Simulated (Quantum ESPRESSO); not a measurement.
**σxx against uniaxial strain in fcc Pd (space group 225): C11 (Quantum ESPRESSO, PBE)**

```xyz
1
Lattice="0.0000 1.9753 1.9753 1.9457 0.0000 1.9753 1.9457 1.9753 0.0000" Properties=species:S:1:pos:R:3 pbc="T T T"
Pd     0.0000     0.0000     0.0000
```

Computed with PBE, PSlibrary PAW (PBE) pseudopotentials (plane waves; Quantum ESPRESSO). Settings: ecutwfc = 52 Ry; ecutrho = 624 Ry; occupations = smearing; smearing = fd; degauss = 0.0036749 Ry; potentials = {Pd: Pd.pbe-n-kjpaw_psl.1.0.0.UPF}; K_POINTS = automatic 38 38 38 0 0 0; conv_thr = 1e-10 Ry; mixing_beta = 0.5. The cell above is the first row's. The rows stretch one cube axis (x) by the strain ε and hold the other two. Stress is positive in tension. In all rows the k mesh is held.

| ε (%) | σxx (GPa) |
|---|---|
| -1.5 | ? |
| -1.0 | -1.97 |
| -0.5 | -0.92 |
| 0.0 | 0.10 |
| 0.5 | 1.09 |
| 1.0 | 2.05 |
| 1.5 | 2.97 |
| 2.0 | 3.87 |

The 7 complete rows are fitted with a parabola, σxx against ε. Least squares gives σxx = 0.101 + 2.0088·ε - 0.0624·ε². Residuals (row less fit): 0.000, -0.001, -0.001, 0.000, 0.003, -0.004, 0.001; standard error 0.002 (degrees of freedom: 4). The slope at ε = 0, 2.0088 GPa per cent, gives C11 ≈ 100 × 2.0088 = 201 GPa, for the static lattice.

Task: What does the fit predict for σxx at ε = -1.5, and how far is the calculated value from it?

Result: σxx = 0.101 + 2.0088 × (-1.5) - 0.0624 × (-1.5)² = -3.053 GPa. The calculation gives -3.05 GPa, which the fit meets to the printed digits. The row lies outside the fitted rows, so this is an extrapolation.

Carrying the step between the two nearest rows on in a straight line would have given -3.02, off by 0.03; series whose last step already gives the withheld value aren't shown. The reference cell has the volume at which an earlier scan in this program and functional put its minimum by a fit. The unstrained cell stands at a pressure of -0.10 GPa, and the constants belong to that pressure. Spin polarisation is off. Without a gap such slopes are sensitive to mesh and smearing. Cutoffs and mesh are single choices, not tested for convergence of this quantity. Series with a scatter that would blur these digits, or in which a gap closes, are not shown. Strain series were run only where this level's volume lies within 10 % of a first guess from the measured size.
